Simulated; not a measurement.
The parent structure is Be₂C (space group Fm-3m, No. 225; a = 4.3285 Å). Axes: x, y, z lie along the cube axes.

The values are results of PBE (plane waves to 420 eV, PAW, spin-orbit coupling left out), not measurements.

Modification: uniaxial strain ε_zz = +1.00 %, all other strain components held at zero, atoms relaxed at fixed cell.

Question: Predict the stress tensor and what it implies for the stiffness.

Answer: Stress of the strained cell less that of the base (GPa, compression positive):
```
  -0.15    0.00    0.00
   0.00   -0.15    0.00
   0.00    0.00   -5.61
```

Then −Δσ_ii/ε with ε = 0.0100 gives relaxed-ion elastic constants: C33 ≈ 561 GPa.

Whether these cells are dynamically stable was not tested.

The program is a quantum-chemistry and plane-wave code.
